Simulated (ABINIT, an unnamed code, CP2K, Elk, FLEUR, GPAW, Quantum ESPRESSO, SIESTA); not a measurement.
## One structure in several programs: Na2S (Fm-3m, 3 atoms in the cell)

Self-consistent single point.

```
Na2S
1.0
    0.00000     3.24916     3.24916
    3.24916     0.00000     3.24916
    3.24916     3.24916     0.00000
Na S
2 1
Cartesian
  1.62458   1.62458   1.62458
  4.87373   4.87373   4.87373
  0.00000   0.00000   0.00000
```

Shared settings, as the unnamed code writes them: kpoints.mp_grid.grid = 5 5 5; scf.occupations.method = fixed. Potentials and cutoffs stand in the table.

| code | model | pressure (GPa) | gap on the mesh (eV) | cutoff |
|---|---|---|---|---|
| CP2K | LDA (Pade form), GPW, DZVP-MOLOPT-SR-GTH basis, GTH-PADE potentials (GTH_POTENTIALS) | -1.41 | 2.252 | grid 950 Ry |
| FLEUR | LDA (Perdew-Zunger), all-electron FLAPW (FLEUR), scalar-relativistic valence | – | 2.331 | Kmax 4.1 1/bohr |
| GPAW | LDA (Perdew-Wang 92), GPAW PAW datasets LDA (gpaw-data 1.0.1) | -1.49 | 2.307 | 850 eV |
| unnamed code | LDA (PW92), default PAW files made with PBE | -1.59 | 2.307 | default |
| Elk | LDA (PW92), all-electron FP-LAPW, Elk's shipped species files, APW+lo basis with extra local orbitals | – | 2.304 | rgkmax 8 |
| Quantum ESPRESSO | LDA (PZ), GBRV 1.5 ultrasoft (LDA) pseudopotentials | -1.47 | 2.305 | 40 Ry |
| SIESTA | LDA PW92, numerical atomic orbitals DZP, PseudoDojo LDA standard norm-conserving potentials (rewritten from UPF to PSML) | -2.49 | 2.330 | grid 400 Ry |
| ABINIT | LDA (PW92), norm-conserving pseudopotentials (PseudoDojo nc-sr-04 LDA standard) | -1.57 | 2.304 | 44 Ha |

A dash marks a value that a program does not give, or that is left out as unsure.

Gaps are read on the mesh.

The spread over the programs that give each value: pressure within 1.08 GPa; gap on the mesh within 0.079 eV.

CP2K and SIESTA use small atom-centred bases, whose incompleteness enters pressures, forces and empty levels differently from a plane-wave cutoff. FLEUR and Elk treat all electrons, but the usual bases taken here (sphere radii, linearisation, local orbitals, empty states) were not tested for convergence, so the values are no reference for the others. The unnamed code's pressure is given at a fixed set of plane waves, as the other plane-wave codes print theirs. The same LDA comes in different parametrisations, which differ slightly.

The starting cell comes from a database of computed structures (which also holds hypothetical and non-ambient phases and stackings), without a prior relaxation at this level.

Keys are those of the unnamed code.
